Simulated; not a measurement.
# A computed series for hypothetical rock salt ZnS: pressure series

Start from ZnS in the rock salt structure (space group Fm-3m, No. 225; a = 5.018 Å; a hypothetical phase, not in the database extracts checked).

Cell and atoms are relaxed at each pressure.

All numbers come from an electronic-structure code, PBEsol, PAW, cutoff 420 eV, no spin-orbit coupling.

Notes on the quantities. enthalpy: H = E + PV relative to the base's energy.

```tsv
case	enthalpy	lattice parameter a
base	–	5.018 Å
pressure −2 GPa	-0.20 eV/atom	5.054 Å
pressure −1 GPa	-0.10 eV/atom	5.035 Å
pressure 0.3 GPa	+0.03 eV/atom	5.013 Å
pressure 0.7 GPa	+0.07 eV/atom	5.006 Å
pressure 1.5 GPa	+0.15 eV/atom	4.994 Å
pressure 3 GPa	+0.29 eV/atom	4.971 Å
pressure 5 GPa	+0.48 eV/atom	4.942 Å
pressure 7.5 GPa	+0.71 eV/atom	4.910 Å
pressure 10 GPa	+0.94 eV/atom	(withheld)
```

Task: What belongs in the blanks?

Result: 
- pressure 10 GPa, lattice parameter a: 4.880 Å

Load acts through the strain it causes; cell and atoms are relaxed under it. Stability against distortions was not tested. No other phases were tried under pressure. The base started in Pnma and relaxed to Fm-3m at this level. The final runs are not spin-polarised.
